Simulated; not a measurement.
Antifluorite Li2Se was calculated with PBE-D4 (plane waves, PAW).

Numerical settings: plane-wave cutoff 520 eV, 10×10×10 k mesh, Fermi–Dirac smearing 0.01 eV, scalar-relativistic PAW data made under PBE.

Cell (relaxed at this level):

```
Li2Se
1.0
    0.00000     2.96812     2.96812
    2.96812     0.00000     2.96812
    2.96812     2.96812     0.00000
Li Se
2 1
Cartesian
  1.48406   1.48406   1.48406
  4.45218   4.45218   4.45218
  0.00000   0.00000   0.00000
```

Problem. Predict the bulk modulus, band gap, smallest direct gap on the k points sampled and pressure derivative B′ of the bulk modulus.

Solution. 
- bulk modulus: 36.2 GPa
- band gap: 2.95 eV (indirect)
- smallest direct gap on the k points sampled: 3.53 eV
- pressure derivative B′ of the bulk modulus: 3.9

Spin–orbit coupling is not included.

The computed numbers hold no vibrational or temperature effects.

The program is an electronic-structure code.
